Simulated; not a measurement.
Consider SnO₂ in the rutile structure (space group P4_2/mnm, No. 136; a = 4.7692 Å, c = 3.2120 Å). Axes: x, y, z lie along a, b, c of the conventional cell.

Computed with PBEsol (PAW, no spin-orbit coupling).

For the base:

The gap character is direct at Γ and the band gap is 0.92 eV. The pressure is 0.0 kbar.

It is then changed as follows: the cell is stretched by 3.00 % along x with no lateral relaxation, atoms relaxed at fixed cell.

Estimate the effect on the gap character.

The gap character remains direct at Γ.

Estimate the effect on the band gap.

The band gap falls by 0.245 eV (0.92 eV → 0.67 eV).

Predict the new pressure.

The pressure (mean of the normal stresses, compression positive) goes from zero to -48.6 kbar.

The cells carry an imposed strain or load. No phonon test of stability was made. k-point labels follow each cell's own Brillouin zone.
